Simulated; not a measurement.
Start of a relaxation of rock salt ScN, (110) cell, strained to MgO (held in plane at the lattice of MgO):

```yaml
crystal:
  lattice:
    - [3.00776, 0.00000, 0.00000]
    - [0.00000, 4.25361, 0.00000]
    - [0.00000, 0.00000, 3.33260]
  atoms:
    - { symbol: Sc, position: [0.00000, 0.00000, 0.00000] }
    - { symbol: N, position: [0.00000, 0.50000, 0.00000] }
    - { symbol: Sc, position: [0.50000, 0.50000, 0.50000] }
    - { symbol: N, position: [0.50000, 0.00000, 0.50000] }
```

Calculation: PBE (plane waves to 420 eV, PAW). Scalar-relativistic, without spin–orbit coupling. Its k-point mesh 10×7×9, Fermi–Dirac width 0.01 eV.

Held fixed: cell quantities a, b, angles; free forces relaxed under 0.01 eV/Å.

### Question
What does it relax into, and how much energy is released?

### Answer
The energy falls by 0.009 eV, and the end has space group Immm, which the start had and the run cannot lower.

```yaml
crystal:
  lattice:
    - [3.00776, 0.00000, 0.00000]
    - [0.00000, 4.25361, 0.00000]
    - [0.00000, 0.00000, 3.29016]
  atoms:
    - { symbol: Sc, position: [0.00000, 0.00000, 0.00000] }
    - { symbol: N, position: [0.00000, 0.50000, 0.00000] }
    - { symbol: Sc, position: [0.50000, 0.50000, 0.50000] }
    - { symbol: N, position: [0.50000, 0.00000, 0.50000] }
```
